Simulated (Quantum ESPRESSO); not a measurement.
## Convergence series on ZnSiP2 (I-42d, 8 atoms in the cell)

```
CELL_PARAMETERS angstrom
     -2.72943     2.72943     5.27690
      2.72943    -2.72943     5.27690
      2.72943     2.72943    -5.27690
ATOMIC_POSITIONS crystal
  Zn 0.00000 0.00000 0.00000
  Zn 0.75000 0.25000 0.50000
  Si 0.50000 0.50000 0.00000
  Si 0.25000 0.75000 0.50000
  P  0.87500 0.85600 0.48100
  P  0.14400 0.62500 0.01900
  P  0.37500 0.39400 0.51900
  P  0.60600 0.12500 0.98100
```

Method of the run: PBE, PSlibrary ultrasoft (PBE) pseudopotentials (plane waves; Quantum ESPRESSO 7.5).

The starting cell has typed, rounded lattice constants, without a prior relaxation at this level. Its lattice was rescaled by a random factor within 2.5 % of one.

Held fixed: ecutwfc = 50 Ry; ecutrho = 300 Ry; occupations = smearing; smearing = gauss; degauss = 0.00147 Ry; conv_thr = 1e-10 Ry.

ΔF is the free energy per atom less that of the last row (automatic 11 11 11 0 0 0).

```tsv
K_POINTS	ΔF (meV/atom)	pressure (GPa)	largest force (eV/Å)	gap on the mesh (eV)	k-points	iterations
automatic 1 1 1 0 0 0	289.4	-2.98	0.354	–	1	13
automatic 2 2 2 0 0 0	38.7	-1.61	0.050	1.350	4	14
automatic 3 3 3 0 0 0	4.9	-1.66	0.063	1.362	6	11
automatic 4 4 4 0 0 0	0.58	-1.66	0.069	1.365	13	11
automatic 5 5 5 0 0 0	0.12	-1.65	0.073	1.365	18	13
automatic 6 6 6 0 0 0	0.03	-1.65	0.074	1.365	30	13
automatic 8 8 8 0 0 0	0.00	-1.65	0.074	1.365	59	11
automatic 10 10 10 0 0 0	0.00	-1.65	0.074	1.365	102	11
automatic 11 11 11 0 0 0	0.00	-1.65	0.074	1.365	126	11
```

Pressure within 0.05 GPa of the last row: from K_POINTS = automatic 2 2 2 0 0 0 on; the one before it is off by 1.3 GPa. The value it settles on is -1.65 GPa at this level of theory and with the other settings as held.

Gaps are taken between levels on the mesh.
